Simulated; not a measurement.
Consider this model of amorphous Si20B4O46. The frame is taken from the quench, at a set temperature of 300 K (mean kinetic temperature of the stretch 319 K), run with the CHGNet potential and a short-range wall. O atoms were pushed apart under 1.9 Å during the dynamics, to hinder bonds among them. The volume is set by the preparation, not predicted. It is a model cell: composition and starting density were chosen by hand, and all elements were melted together. The stretch lasted under a few ps.

```
CELL_PARAMETERS angstrom
      9.97114     0.00000     0.00000
      0.00000     9.97114     0.00000
      0.00000     0.00000     9.97114
ATOMIC_POSITIONS crystal
  Si 0.29280 0.20499 0.22460
  Si 0.93730 0.79521 0.12622
  Si 0.53943 0.57294 0.87635
  Si 0.09691 0.55551 0.09872
  Si 0.80282 0.92664 0.78179
  Si 0.66492 0.77902 0.00461
  Si 0.29973 0.09718 0.95430
  Si 0.17450 0.51407 0.60513
  Si 0.99016 0.28811 0.18658
  Si 0.55839 0.38308 0.63388
  Si 0.28260 0.65323 0.33959
  Si 0.41057 0.82688 0.92756
  Si 0.82138 0.76897 0.39416
  Si 0.33172 0.39578 0.00839
  Si 0.88017 0.24031 0.45895
  Si 0.55802 0.62146 0.42334
  Si 0.90362 0.65675 0.67936
  Si 0.38404 0.13258 0.52141
  Si 0.37945 0.83559 0.53483
  Si 0.99958 0.06712 0.96582
  B  0.76152 0.01202 0.51173
  B  0.14155 0.22243 0.57075
  B  0.27944 0.71181 0.76129
  B  0.79281 0.40978 0.64330
  O  0.67688 0.62637 0.94463
  O  0.19776 0.62655 0.20323
  O  0.74298 0.14663 0.48193
  O  0.76881 0.92145 0.41145
  O  0.70216 0.65975 0.36058
  O  0.51023 0.80913 0.06280
  O  0.45042 0.51103 0.99877
  O  0.20725 0.58118 0.46053
  O  0.79357 0.53483 0.70393
  O  0.18755 0.46841 0.99101
  O  0.96577 0.19988 0.05523
  O  0.36514 0.16471 0.36425
  O  0.86802 0.38234 0.53162
  O  0.46010 0.25497 0.60309
  O  0.48909 0.72082 0.81457
  O  0.02090 0.17033 0.52027
  O  0.51302 0.73811 0.53223
  O  0.74282 0.96738 0.63934
  O  0.87892 0.25936 0.29335
  O  0.15156 0.07174 0.90152
  O  0.89037 0.70378 0.52110
  O  0.00336 0.67475 0.04853
  O  0.94423 0.77904 0.28917
  O  0.44676 0.98148 0.53329
  O  0.35078 0.34066 0.16502
  O  0.52480 0.46388 0.76754
  O  0.03397 0.56010 0.67497
  O  0.89193 0.78428 0.77557
  O  0.23797 0.12053 0.58547
  O  0.28475 0.80390 0.66092
  O  0.43772 0.59745 0.31514
  O  0.99509 0.44732 0.15973
  O  0.17832 0.35131 0.58822
  O  0.70333 0.31316 0.68544
  O  0.12902 0.22894 0.25797
  O  0.99428 0.93193 0.06534
  O  0.77673 0.79301 0.11932
  O  0.30084 0.81030 0.39724
  O  0.27961 0.57783 0.71645
  O  0.26383 0.75790 0.89291
  O  0.88397 0.05386 0.85288
  O  0.68995 0.89709 0.89439
  O  0.56703 0.48039 0.50378
  O  0.31919 0.07843 0.11631
  O  0.34111 0.25500 0.91164
  O  0.40566 0.98769 0.89116
```

Calculation: PBE, scalar-relativistic without spin-orbit coupling (plane waves to 420 eV, PAW). Sampling: the zone centre alone; Fermi-Dirac width 0.02 eV; no spin polarisation.

### Question
What static pressure (without the ions' kinetic part) does the frame have on this sampling and cutoff?

### Answer
2.76 GPa

### Question
Which atoms bear the largest forces, and how large is the r.m.s. force component?

### Answer
Si17 (3.18 eV/Å along [-0.06, -0.52, -0.85]), O43 (2.85 eV/Å along [-0.48, -0.10, 0.87]), Si1 (2.51 eV/Å along [-0.54, -0.70, 0.47]), O45 (2.45 eV/Å along [0.24, 0.04, 0.97]), O62 (2.44 eV/Å along [-0.48, -0.35, -0.81]), Si7 (2.38 eV/Å along [0.87, 0.49, -0.06]), B22 (2.29 eV/Å along [-0.02, -0.92, -0.40]), Si9 (2.28 eV/Å along [0.97, -0.23, 0.09]). The r.m.s. component is 0.88 eV/Å.
